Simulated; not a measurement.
Antifluorite Na₂O was calculated with RPBE (plane waves, PAW).

Settings: plane-wave cutoff 520 eV, 10×10×10 k mesh, Fermi–Dirac smearing 0.01 eV, scalar-relativistic PAW data made under PBE.

Pressure at four volumes; x = ln(V/15.395 Å³). One pressure is withheld.

```csv
V (Å³/atom),x,P (GPa)
14.471,-0.0619,?
14.779,-0.0408,1.747
15.395,0.0000,-0.026
16.319,0.0583,-2.077
```

Problem. Pass a parabola P(x) through the three rows shown, estimate the bulk modulus and its pressure derivative near zero pressure, and predict the withheld pressure.

Solution. Slopes between the rows: (-0.026 − (1.747))/(0.0000 − (-0.0408)) = -43.46 and (-2.077 − (-0.026))/(0.0583 − (0.0000)) = -35.18 GPa. Their difference over the span 0.0991 is c = 8.28/0.0991 = 83.6 GPa, so P(x) = 1.747 + (-43.46)(x − (-0.0408)) + 83.6 (x − (-0.0408))(x − (0.0000)). At the middle row B = −dP/dx = −[-43.46 + 83.6 × 0.0408] = 40.0 GPa, and B′ = dB/dP = 2c/B = 4.2. At x = -0.0619 the parabola gives 2.773 GPa; the run gives 2.785 GPa. The Birch–Murnaghan fit to the energies at all volumes has B0 = 39.9 GPa and B′ = 4.2.

The program is an electronic-structure code.
